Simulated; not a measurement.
## CsPbBr3: response to strain

The reference is CsPbBr₃ in the cubic perovskite structure (space group Pm-3m, No. 221; a = 5.872 Å). Axes: x, y, z lie along the cube axes.

Strains are applied to the cell and any free atomic positions relax.

Computed with PBEsol, no spin-orbit coupling.

Candidates:
(a) uniaxial strain ε_zz = +3.00 %
(b) uniaxial strain ε_zz = +1.80 %
(c) uniaxial strain ε_zz = +2.40 %

Notes on the quantities. energy relative to the base: free energy F.

Task: Order them by energy relative to the base, highest first.

Result: (a) uniaxial strain ε_zz = +3.00 % (+5.2 meV/atom), (c) uniaxial strain ε_zz = +2.40 % (+3.4 meV/atom), (b) uniaxial strain ε_zz = +1.80 % (+2.0 meV/atom)

Whether these cells are dynamically stable was not tested. Many cubic perovskites are stable only at high temperature; tilts and polar distortions were not tested. This is not the structure that CsPbBr3 has at room temperature and ambient pressure.
